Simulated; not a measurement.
System: zinc-blende ZnO (metastable phase). Method: HSE06-D3(BJ) (PAW).

Numerical settings: plane-wave cutoff 460 eV, 8×8×8 k mesh, Fermi–Dirac smearing 0.01 eV, scalar-relativistic PAW data made under PBE.

The direct gap at Γ against volume; x = 100 ln(V/11.651 Å³). One gap is withheld.

| V (Å³/atom) | x | gap (eV) |
|---|---|---|
| 11.069 | -5.12 | 2.539 |
| 11.360 | -2.53 | 2.486 |
| 11.651 | 0.00 | 2.433 |
| 11.821 | 1.45 | 2.402 |
| 12.234 | 4.88 | ? |

Task: Fit a straight line to the rows shown, give the volume deformation potential and predict the withheld gap.

Result: Means of the 4 rows: x̄ = -1.550, ȳ = 2.4650 eV. Σ(x − x̄)(y − ȳ) = -0.5234 and Σ(x − x̄)² = 25.108, so the slope is -0.0208 eV per unit of x, and dE_g/d ln V = -2.1 eV. At x = 4.88: 2.4650 + (-0.0208) × (4.88 − (-1.550)) = 2.331 eV. The run gives 2.327 eV, 0.004 eV below the line.

Measured, for comparison: band gap 3.27 eV (temperature not stated, not corrected to a static lattice, thin film (phase not grown in bulk); the source names no primary; as tabulated in Aras and Kılıç (2014), arXiv:1312.4272). Computed (rounded) less measured: band gap -0.84 eV.

Note: each row is a single point at a set volume; the zinc-blende cell has no other free parameter.
